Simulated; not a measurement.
This concerns the energy of one form of GeO2 over another. The value is E(A) − E(B), in meV per atom.

A: GeO2 (rutile, P4₂/mnm), 6 atoms in the cell. Conventional cell: a = b = 4.4869 Å, c = 2.9051 Å, α = β = γ = 90.00°.

B: GeO2 (quartz type, P3₂21), 9 atoms in the cell. Conventional cell: a = b = 5.090 Å, c = 5.769 Å, α = β = 90.00°, γ = 120.00°.

Method: PAW, neutral cells at 0 K with nuclei at rest, on structures from PBE. The program runs with its default PAW set. Other levels take these structures, unless marked own geometry. HSE06 runs on coarser k-point meshes, mended by the PBE difference between the two meshes. The lattices are those relaxed with PBE, so at other levels the solids can be strained, which adds to the spread. A dispersion term (D3(BJ), or D4 for r2SCAN) was computed beside these levels and is taken off wherever the name lacks it.

Levels: PBE, PBEsol, RPBE, r2SCAN, HSE06, r2SCAN (own geometry).

Task: Do the levels agree on which is lower?

Result: GeO2 (quartz type, P3₂21) (B): PBE (3), RPBE (81); GeO2 (rutile, P4₂/mnm) (A): PBEsol (-85), r2SCAN (-57), HSE06 (-8), r2SCAN (own geometry) (-58) (values in meV/atom; within 2 meV/atom of zero counts as too close to call). The levels span 166 meV/atom, from PBEsol (-85) to RPBE (81). They disagree on the sign.
